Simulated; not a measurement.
## Parameter sweep on OsO2 (P4_2/mnm, 6 atoms in the cell)

```
CELL_PARAMETERS angstrom
      4.50030     0.00000     0.00000
      0.00000     4.50030     0.00000
      0.00000     0.00000     3.18390
ATOMIC_POSITIONS crystal
  Os 0.00000 0.00000 0.00000
  Os 0.50000 0.50000 0.50000
  O  0.30810 0.30810 0.00000
  O  0.19190 0.80810 0.50000
  O  0.69190 0.69190 0.00000
  O  0.80810 0.19190 0.50000
```

Base run A: RPBE, default PAW files made with PBE run with an electronic-structure code, self-consistent single point.

Its settings: kpoints.mp_grid.grid = 7 7 10; hamiltonian.xc = rpbe; hamiltonian.pseudopotentials = {kind: paw} (the program's default PAW files); scf.occupations.method = cold; scf.occupations.width = 0.05 eV.

The starting cell comes from a database of published, mostly measured structures (it also holds non-ambient and calculated ones), without a prior relaxation at this level. Spin polarisation is off. In the base run, with a pressure of about 9 GPa the cell is away from its equilibrium volume at this level. The program's pressure includes its estimate of the finite-basis (Pulay) stress.

Absolute energies have different zeros for different potentials, functionals, Hubbard and dispersion terms and are not compared across them.

Runs:
- B: hamiltonian.xc: rpbe → lda [LDA (PW92)]
- C: hamiltonian.xc: rpbe → pbesol [PBEsol]
- D: hamiltonian.xc: rpbe → revpbe [revPBE]
- E: hamiltonian.xc: rpbe → blyp [BLYP]
- F: hamiltonian.xc: rpbe → r2scan [r2SCAN]

```
run  pressure (GPa)  largest force (eV/Å)
---  --------------  --------------------
A              8.57                 0.079
B                 ?                 0.075
C                 ?                 0.030
D              7.15                 0.070
E                 ?                 0.127
F             -3.15                 0.122
```

What belongs in the gaps?


- B, pressure (GPa): -12.56
- C, pressure (GPa): -5.95
- E, pressure (GPa): 13.47

Keys are those of the program.
